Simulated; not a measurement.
Consider KNbO₃ (space group P4mm, No. 99).

```
CELL_PARAMETERS angstrom
      3.97534     0.00000     0.00000
      0.00000     3.97534     0.00000
      0.00000     0.00000     4.10753
ATOMIC_POSITIONS crystal
  Nb 0.50000 0.50000 0.45237
  K  0.00000 0.00000 0.93526
  O  0.50000 0.50000 0.90159
  O  0.50000 0.00000 0.40839
  O  0.00000 0.50000 0.40839
```

All numbers come from r2SCAN, spin-orbit coupling left out.

For the base:

The band gap is 2.00 eV and the smallest direct gap comes out as 2.90 eV. The density comes out as 4.60 g/cm³.

Now apply this change: cell and atoms relaxed at a pressure of 45 GPa.

### Question
Estimate the effect on the band gap, smallest direct gap and density.

### Answer
The band gap rises by 0.33 eV to 2.33 eV; the smallest direct gap rises by 0.054 eV to 2.96 eV; the density goes up by 0.91 g/cm³ to 5.51 g/cm³.

Load acts through the strain it causes; cell and atoms are relaxed under it. Stability against distortions was not tested. No other phases were tried under pressure. This is not the structure that KNbO3 has at room temperature and ambient pressure.
